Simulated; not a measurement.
End structure of the (100) surface of rock-salt ZrN in its 1x1 cell (cut with top plane N + Zr, bottom plane N + Zr), outermost plane spacing 0.18 Å in the ideal cut:

```xyz
12
Lattice="3.2489 0.0000 0.0000 0.0000 3.2489 0.0000 0.0000 0.0000 27.5000" Properties=species:S:1:pos:R:3 pbc="T T T"
N      0.0000     0.0000     7.9552
Zr     1.6245     1.6245     8.1371
N      1.6245     1.6245    10.2819
Zr     0.0000     0.0000    10.3350
N      0.0000     0.0000    12.6493
Zr     1.6245     1.6245    12.5681
N      1.6245     1.6245    14.8507
Zr     0.0000     0.0000    14.9319
N      0.0000     0.0000    17.2181
Zr     1.6245     1.6245    17.1650
N      1.6245     1.6245    19.5448
Zr     0.0000     0.0000    19.3629
```

Set-up: 12 atoms, N6Zr6, 11.6 Å thick at the start; mesh 12x12x1; 0.1 eV smearing; dipole correction on; single point; on the structure that PBE left under its start's symmetry; no spin, no spin-orbit, no U.

**Question.** Give the work function of the top face at the level r2SCAN, at the PBE geometry.

**Answer.** 2.14 eV

**Question.** Predict the surface energy (mean of both faces) from r2SCAN, at the PBE geometry.

**Answer.** 1.57 J/m^2
